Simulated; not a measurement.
Consider a (10-10) superlattice of 4 layers of ZnS and 4 of ZnSe (both in the wurtzite type), in-plane lattice that of ZnSe; the cell holds Zn16S8Se8 (ZnS and ZnSe held in this type, which need not be the stable form). Offsets are the edge of ZnSe less that of ZnS.

Values marked by level come from PBE (plane waves to 420 eV, PAW); HSE06 (plane waves to 420 eV, PAW). Geometries and values that name no level are of the first. No spin–orbit coupling; PBE gaps are too small against experiment. Its k-point mesh 6×4×1, Fermi–Dirac width 0.01 eV. HSE06 ran on meshes of its own (5×3×3); its edges and gaps are taken over the mesh and over extra points off it, mostly where PBE has its edges.

Problem. Predict its period, gap and valence-band offset.

Solution. 
| Quantity | Result |
|---|---|
| period | 26.85 Å |
| in-plane lattice vector | 4.048 Å |
| strain of bulk ZnS held on this lattice, in plane and along the normal | +5.27 and +5.41 %, then -3.66 % |
| PBE gap of the superlattice over the mesh and listed points off it | 1.22 eV |
| valence offset, ZnSe less ZnS (PBE) | +0.30 eV |
| valence offset, ZnSe less ZnS (HSE06 edges on the PBE line-up) | +0.37 eV |
